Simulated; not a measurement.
The parent structure is TiC in the rock salt structure (space group Fm-3m, No. 225; relaxed with 0.1 eV smearing).

```yaml
crystal:
  lattice:
    - [0.00000, 2.16425, 2.16425]
    - [2.16425, 0.00000, 2.16425]
    - [2.16425, 2.16425, 0.00000]
  atoms:
    - { symbol: C, position: [0.00000, 0.00000, 0.00000] }
    - { symbol: Ti, position: [0.50000, 0.50000, 0.50000] }
```

Cartesian axes are those of the cell as printed.

Method: r2SCAN (plane waves to 500 eV, PAW, no SOC), earlier PAW set.

For the base:

The shortest interatomic distance comes out as 2.164 Å.

Modification: the cell is compressed by 0.93 % along x with no lateral relaxation; the atoms relax in the strained cell.

### Question
What happens to the stress?

### Answer
The stress (xx, yy, zz, yz, xz, xy; compression positive) comes out as (5.2, 1.2, 1.2, 0.0, 0.0, 0.0) GPa.

### Question
Estimate the effect on the energy relative to the base.

### Answer
The energy grows by 1.5 meV/atom.

No phonon test of stability was made. The final runs are not spin-polarised.

The program is an electronic-structure code.
